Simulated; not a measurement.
**How the Voigt–Reuss–Hill shear modulus of CsCl-type CsCl moves with the method**

No measured value is used here.

```json
[
 {"level (code)": "PBE", "value (GPa)": "7.4", "cell (Å³/atom)": "37.19"},
 {"level (code)": "r²SCAN", "value (GPa)": "___", "cell (Å³/atom)": "35.48"},
 {"level (code)": "PBE0", "value (GPa)": "8.6", "cell (Å³/atom)": "36.23"}
]
```

Problem. Complete the blanks.

Solution. 
- r²SCAN, value (GPa): 10.7

Each level is taken at its own relaxed cell. Cutoffs differ between the levels. The program's density-functional and Hartree–Fock values are scalar-relativistic unless marked +SOC, with PAW data made under PBE.
